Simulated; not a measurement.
Starting structure for a constructed model of the (111) surface of fcc Ir, (√3x√3)R30° layer of S, one a cell, on the site that continues the host's stacking (bottom of the slab: a bare face, its two planes held).

```yaml
crystal:
  lattice:
    - [4.10580, 2.37048, 0.00000]
    - [-4.10580, 2.37048, 0.00000]
    - [0.00000, 0.00000, 29.50000]
  atoms:
    - { symbol: Ir, position: [0.00000, 0.66667, 0.27604] }
    - { symbol: Ir, position: [0.33333, 0.33333, 0.27604] }
    - { symbol: Ir, position: [0.66667, 0.00000, 0.27604] }
    - { symbol: Ir, position: [0.00000, 0.33333, 0.35179] }
    - { symbol: Ir, position: [0.33333, 0.00000, 0.35179] }
    - { symbol: Ir, position: [0.66667, 0.66667, 0.35179] }
    - { symbol: Ir, position: [0.00000, 0.00000, 0.42755] }
    - { symbol: Ir, position: [0.33333, 0.66667, 0.42755] }
    - { symbol: Ir, position: [0.66667, 0.33333, 0.42755] }
    - { symbol: Ir, position: [0.00000, 0.66667, 0.50331] }
    - { symbol: Ir, position: [0.33333, 0.33333, 0.50331] }
    - { symbol: Ir, position: [0.66667, 0.00000, 0.50331] }
    - { symbol: Ir, position: [0.00000, 0.33333, 0.57907] }
    - { symbol: Ir, position: [0.33333, 0.00000, 0.57907] }
    - { symbol: Ir, position: [0.66667, 0.66667, 0.57907] }
    - { symbol: Ir, position: [0.00000, 0.00000, 0.65483] }
    - { symbol: Ir, position: [0.33333, 0.66667, 0.65483] }
    - { symbol: Ir, position: [0.66667, 0.33333, 0.65483] }
    - { symbol: S, position: [0.00000, 0.66667, 0.72396] }
```

Method: PBE (plane waves to 420 eV, PAW).

Model: 19-atom slab, 13.2 Å thick at the start with caps and adatoms (thin: gaps and levels are the slab's own), 9x9x1 mesh, Fermi-Dirac 0.1 eV, dipole correction, 6 atoms held, the rest relaxed; held to the start's symmetry, so lower structures may exist; no spin, no spin-orbit, no U. Held atoms (counted from 1): 1, 2, 3, 4, 5, 6.

Task: Which atoms move most when this structure relaxes, how far, and what energy is gained?

Result: the energy falls by 0.72 eV. It is one candidate, not shown to be the stable structure of the face. Moves over a fifth of the largest (Å, atoms counted from 1):

| atom | Δx | Δy | Δz |
|---|---|---|---|
| S19 | 0.00 | 0.00 | -0.37 |

Path of the relaxation:

```tsv
step	E − E_final (eV)	largest force component (eV/Å)
1	0.722	3.347
2	0.137	1.699
3	0.011	0.506
4	0.000	0.024
5	0.000	0.024
6	0.000	0.008
```
